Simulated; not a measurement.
The parent structure is a hypothetical phase, SiO2 set in the CdI2 type structure (space group P-3m1, No. 164).

```
SiO2
1.0
    2.67012     0.00000     0.00000
   -1.33506     2.31239     0.00000
    0.00000     0.00000     4.50896
Si O
1 2
Direct
  0.00000   0.00000   0.00000
  0.66667   0.33333   0.20216
  0.33333   0.66667   0.79784
```

Levels (PAW): PBEsol-D3(BJ) (420 eV, without spin-orbit coupling); r2SCAN (500 eV, scalar-relativistic without spin-orbit coupling).

Its gap is 6.28 eV with PBEsol-D3(BJ) and 7.21 eV with r2SCAN.

It is then changed as follows: Mn takes the place of Si on all its sites, then cell and atoms are relaxed.

With PBEsol-D3(BJ) the gap becomes 0.63 eV.

Task: If the r2SCAN correction stayed the same, what would the r2SCAN gap be, and what does the r2SCAN run give?

Result: A rigid correction of +0.93 eV gives 1.56 eV. The r2SCAN run gives 1.81 eV, so the correction itself changes by +0.25 eV.

Higher levels are single points at the geometry relaxed with the first level. A substituted structure is a hypothetical phase: it was relaxed in the symmetry of its start and not tested for stability. No Hubbard U is applied, and the spin state is the run's own (MnO2 ferromagnetic); such oxides and halides can in reality be antiferromagnetic insulators. Where the two band edges lie in opposite spin channels, the gap is a spin-flip gap.
